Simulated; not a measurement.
Consider TiAl (space group P4/mmm, No. 123; a = 2.813 Å, c = 4.062 Å; relaxed with 0.1 eV smearing). Axes: x, y, z lie along a, b, c of the conventional cell.

All numbers come from plane-wave PAW DFT at the r2SCAN level (unnamed code 500 eV), no SOC.

For the base:

The shortest interatomic distance is 2.813 Å.

Perturbation: compressive biaxial strain of 2.50 % in the plane normal to [001], as in epitaxy on a mismatched substrate; the out-of-plane cell vector and the atoms relax.

Task: What does the calculation give for the out-of-plane strain after the change?

Result: The out-of-plane strain comes out as +2.34 %.

No phonon test of stability was made. All final runs are without spin polarisation.
